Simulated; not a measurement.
A structure of (Hf,Ti)O2 alloy cell HfTiO4 (polar orthorhombic (Pca2_1) start) off equilibrium:

```
CELL_PARAMETERS angstrom
      5.70750     0.00000     0.00004
     -0.00001     9.56018     0.00001
      0.00001    -0.00001     5.06441
ATOMIC_POSITIONS crystal
  Ti 0.56599 0.37348 0.30267
  Hf 0.58317 0.87514 0.29784
  Hf 0.91676 0.37507 0.79785
  Ti 0.93393 0.87356 0.80269
  Ti 0.43394 0.12638 0.80266
  Hf 0.41676 0.62477 0.79785
  Hf 0.08321 0.12477 0.29788
  Ti 0.06602 0.62634 0.30267
  O  0.86036 0.49847 0.13276
  O  0.87631 0.98083 0.11553
  O  0.62360 0.48087 0.61557
  O  0.63961 0.99844 0.63270
  O  0.13957 0.00139 0.63276
  O  0.12363 0.51903 0.61552
  O  0.37636 0.01899 0.11558
  O  0.36031 0.50142 0.13269
  O  0.37164 0.23941 0.46946
  O  0.35864 0.73364 0.44848
  O  0.14127 0.23367 0.94848
  O  0.12832 0.73940 0.96947
  O  0.62833 0.26048 0.96946
  O  0.64128 0.76622 0.94846
  O  0.85866 0.26622 0.44850
  O  0.87164 0.76044 0.46946
```

These are PBE (plane waves to 420 eV, PAW) values and carry that method's errors. Scalar-relativistic, without spin–orbit coupling; the runs are not spin-polarised. Its k-point mesh 4×2×4, Fermi–Dirac width 0.01 eV.

### Question
What forces act on the atoms (eV/Å, in the order given), and what is the pressure?

### Answer
```tsv
atom	Fx	Fy	Fz
Ti1	-0.115	0.093	0.045
Hf2	-0.080	-0.031	-0.050
Hf3	0.081	0.012	-0.054
Ti4	0.116	0.051	0.043
Ti5	0.119	-0.078	0.047
Hf6	0.080	0.013	-0.054
Hf7	-0.086	0.003	-0.056
Ti8	-0.117	-0.066	0.045
O9	0.036	0.120	0.110
O10	0.044	-0.043	-0.158
O11	-0.036	-0.064	-0.170
O12	-0.043	0.137	0.121
O13	-0.034	-0.119	0.111
O14	-0.043	0.046	-0.159
O15	0.033	0.066	-0.171
O16	0.045	-0.137	0.121
O17	0.108	0.086	0.008
O18	-0.149	-0.120	0.049
O19	0.160	-0.133	0.055
O20	-0.115	0.097	0.003
O21	-0.116	-0.097	0.005
O22	0.155	0.130	0.054
O23	-0.153	0.121	0.048
O24	0.110	-0.086	0.007
```

Pressure: 0.71 GPa.
